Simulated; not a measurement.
Input:

```xyz
4
Lattice="2.4764 0.0000 0.0000 -1.2382 2.1706 0.0000 0.0000 0.0000 6.6147" Properties=species:S:1:pos:R:3 pbc="T T T"
B      1.2382     0.7312     4.9610
B      0.0000     1.4394     1.6537
N      0.0000     1.4586     4.9610
N      1.2382     0.7121     1.6537
```

No spin polarisation.

Calculations: DFT with PBE-D3(BJ), PAW potentials and a 420 eV plane-wave cutoff, no SOC. Settings: 15×15×5 k-points, 0.05 eV Fermi–Dirac smearing.

Q: What electron mass does the calculation give?

A: 2.2 mₑ along x, 0.26 mₑ along y, 3.0 mₑ along z (at M).

Q: What is the computed smallest direct gap?

A: 4.68 eV.

The cells carry an imposed strain or load. Masses are band curvatures over ±0.01 Å⁻¹ around the edge. No phonon test of stability was made. The cell was made from BN (space group P6_3/mmc, No. 194; layered, stacked along the Cartesian z axis) by this change: uniaxial strain ε_xx = −1.20 %.
